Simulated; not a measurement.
Consider CdTe in the zinc blende structure (space group F-43m, No. 216; a = 6.6180 Å).

Computed with DFT with PBE, PAW potentials and a 420 eV plane-wave cutoff, no SOC.

Before the change:

Gap character: direct at Γ
Gap between the host's bands: 0.59 eV

Now apply this change: 0.0362 electrons added to each cell, a density of 5.0×10^20 cm⁻³, with a uniform compensating background at fixed cell and a 300 K Fermi–Dirac width.

**Question.** Predict the new Fermi level from band edge, gap character and gap between the host's bands.

**Answer.** The Fermi level relative to the doped band's edge (positive inside the band; to 0.05 eV) amounts to +1.15 eV; the gap character is still direct at Γ; the gap between the host's bands stays essentially unchanged (0.59 eV against 0.58 eV).

Charged cell with a jellium background: band edges are those of the host's band count, energies are not comparable with the neutral cell, and many-body gap narrowing is missing. Spin-orbit coupling, missing from the scalar runs, can matter with Te. No symmetry-breaking start was tried, so stability is untested.
